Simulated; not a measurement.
## ZrSiS, response to strain

Base system: ZrSiS in the PbFCl type structure (space group P4/nmm, No. 129; a = 3.5159 Å, c = 8.0300 Å; a model cell). Axes: x, y, z lie along a, b, c of the conventional cell.

Strains are applied to the cell and any free atomic positions relax; under stress the whole cell relaxes.

The values are results of Kohn–Sham DFT with the PBE-D3(BJ) functional, run with PAW and 420 eV plane waves, no SOC, not measurements.

Notes on the quantities. energy relative to the base: free energy F; pressure: mean of the normal stresses, compression positive.

| variant | energy relative to the base | volume per atom | pressure | space group |
|---|---|---|---|---|
| base | 0 meV/atom | 16.54 Å³ | 0.0 GPa | P4/nmm (No. 129) |
| isotropic strain −4.72 % | [?] | 14.31 Å³ | [?] | P4/nmm (No. 129) |
| isotropic strain −2.07 % | +30 meV/atom | 15.54 Å³ | 10.1 GPa | P4/nmm (No. 129) |
| isotropic strain −1.13 % | +8.6 meV/atom | 15.99 Å³ | 5.1 GPa | P4/nmm (No. 129) |
| isotropic strain +1.45 % | +13 meV/atom | 17.27 Å³ | -5.5 GPa | P4/nmm (No. 129) |
| uniaxial strain ε_yy = −0.39 % | +0.2 meV/atom | 16.48 Å³ | 0.6 GPa | Pmmn (No. 59) |
| tensor shear ε_yz = −1.82 % | +6.3 meV/atom | 16.54 Å³ | 0.1 GPa | P2_1/m (No. 11) |
| uniaxial stress, 5 GPa compression along z | +5.5 meV/atom | 16.34 Å³ | – | P4/nmm (No. 129) |
| uniaxial stress, 1 GPa tension along x | +0.2 meV/atom | 16.58 Å³ | – | Pmmn (No. 59) |

Q: What belongs in the blanks?

A: 
- isotropic strain −4.72 %, energy relative to the base: +170 meV/atom
- isotropic strain −4.72 %, pressure: 27.7 GPa

Without a gap, meshes like the base's 13×13×6 leave anisotropic stresses uncertain by several tenths of a GPa, and small strain energies with them. Stability under load was not tested beyond the relaxation. All final runs are without spin polarisation.
